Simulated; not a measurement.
# What x(Ba) = 0.667, 6 atoms, I4/mmm does to MgO

Start from MgO in the rock salt structure (space group Fm-3m, No. 225; a = 4.2044 Å).

The other end (x = 1) is BaO in the rock salt structure (space group Fm-3m, No. 225): 21.30 Å³/atom, gap 2.38 eV.

One thing is altered: Ba replaces 66.7 % of the Mg, ordered in a cell of 6 atoms (starting symmetry I4/mmm) and fully relaxed.

All numbers come from r2SCAN/PAW, no SOC. k-mesh 12×12×12 (Γ-centred); smearing 0.05 eV (Fermi–Dirac), for the changed cell.

| quantity | base | changed | shift |
|---|---|---|---|
| volume per atom | 9.29 Å³ | 18.20 Å³ | +8.91 Å³ |
| density | 3.60 g/cm³ | 5.28 g/cm³ | +1.674 g/cm³ |
| band gap | 5.68 eV | 2.94 eV | -2.74 eV |
| gap character (in this cell's own zone, which can be folded) | direct at Γ | indirect, X → M | – |
| electron mass | 0.36 mₑ (at Γ) | 2.9 mₑ along k, 0.45 mₑ across (at M) | – |
| mixing energy | – | +0.285 eV/atom | – |
| deviation of the volume from the linear (Vegard-type) interpolation | – | +5.2 % | – |
| bowing parameter b of this ordering, from Eg = [1−x] Eg[0] + x Eg[1] − b x [1−x] | – | 2.4 eV | – |

Final structure:

```
CELL_PARAMETERS angstrom
     -1.86424     1.86424     7.85467
      1.86424    -1.86424     7.85467
      1.86424     1.86424    -7.85467
ATOMIC_POSITIONS crystal
  O  0.87289 0.87289 0.00000
  O  0.12711 0.12711 0.00000
  O  0.50000 0.50000 0.00000
  Ba 0.65191 0.65191 0.00000
  Mg 0.00000 0.00000 0.00000
  Ba 0.34809 0.34809 0.00000
```

These are small ordered cells, not random alloys; other orderings at the same x differ. Masses are band curvatures over ±0.01 Å⁻¹ around the edge. Along k means along the line from Γ to the band edge. Whether these cells are dynamically stable was not tested. k-point labels follow each cell's own Brillouin zone.
